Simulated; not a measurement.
# rock-salt TaC (1 1 1) on wurtzite GaN (0 0 1) (film strained to the substrate, started from cuts of the bulks and a machine-learned relaxation; slabs Ga6N6 and C4Ta4)

A periodic stack without vacuum, rock-salt TaC (1 1 1) on wurtzite GaN (0 0 1) (film strained to the substrate, started from cuts of the bulks and a machine-learned relaxation; slabs Ga6N6 and C4Ta4): substrate slab Ga6N6, film C4Ta4, surface cells [[0, -1], [1, 0]] and [[1, 0], [0, 1]], film strained by +1.7 and +1.7 %, outermost planes N/Ga and C/Ta as cut, which need not be the usual terminations; both slabs keep the 1:1 formula.

The start was prepared with a machine-learned potential, and the result is one local minimum, with the in-plane cell held and forces under 0.04 eV/Å; the film can end far from its bulk form.

Level of theory: PBE (plane waves to 420 eV, PAW). Scalar-relativistic, without spin–orbit coupling; the runs are not spin-polarised; PBE gaps are too small against experiment. Its k-point mesh 11×11×1, Fermi–Dirac width 0.05 eV.

The interface area is 9.0 Å². The period comes out as 26.60 Å and the heights between the nearest atoms of the two slabs at the two interfaces is 2.03 and 2.12 Å. The Ga–Ta contacts across the interfaces within 1.22 times the sum of covalent radii is 4, mean 3.40 Å (a count that hangs on the cutoff: at the C/Ga interface three nearly equal Ga–Ta distances lie right at the limit, and only one of them is counted), the N–Ta contacts across the interfaces within 1.22 times the sum of covalent radii is 1, mean 2.12 Å and the C–Ga contacts across the interfaces within 1.22 times the sum of covalent radii is 1, mean 2.03 Å. The estimate of the barrier is withheld, since the two interfaces are unlike and the slope of the mean potential energy in the substrate comes out as +5.5 MV/cm × e.

```yaml
crystal:
  lattice:
    - [3.21830, 0.00004, 0.07235]
    - [1.60904, 2.78733, 0.02385]
    - [1.00392, -0.81582, 26.63280]
  atoms:
    - { symbol: Ga, position: [0.69014, 0.63755, 0.06163] }
    - { symbol: Ga, position: [0.29127, 0.33744, 0.16047] }
    - { symbol: N, position: [0.64113, 0.66242, 0.13572] }
    - { symbol: N, position: [0.37334, 0.29590, 0.03667] }
    - { symbol: Ga, position: [0.55909, 0.70394, 0.25914] }
    - { symbol: Ga, position: [0.16019, 0.40365, 0.35780] }
    - { symbol: N, position: [0.51011, 0.72861, 0.33293] }
    - { symbol: N, position: [0.24222, 0.36232, 0.23429] }
    - { symbol: Ga, position: [0.42782, 0.76989, 0.45647] }
    - { symbol: Ga, position: [0.02838, 0.46949, 0.55542] }
    - { symbol: N, position: [0.37856, 0.79428, 0.53015] }
    - { symbol: N, position: [0.11100, 0.42829, 0.43158] }
    - { symbol: C, position: [0.97643, 0.49364, 0.63170] }
    - { symbol: C, position: [0.24858, 0.85740, 0.72301] }
    - { symbol: C, position: [0.51870, 0.22243, 0.81788] }
    - { symbol: C, position: [0.78643, 0.58885, 0.91654] }
    - { symbol: Ta, position: [0.61805, 0.17319, 0.66976] }
    - { symbol: Ta, position: [0.88310, 0.54008, 0.77108] }
    - { symbol: Ta, position: [0.15384, 0.90500, 0.86525] }
    - { symbol: Ta, position: [0.42616, 0.26913, 0.95706] }
```
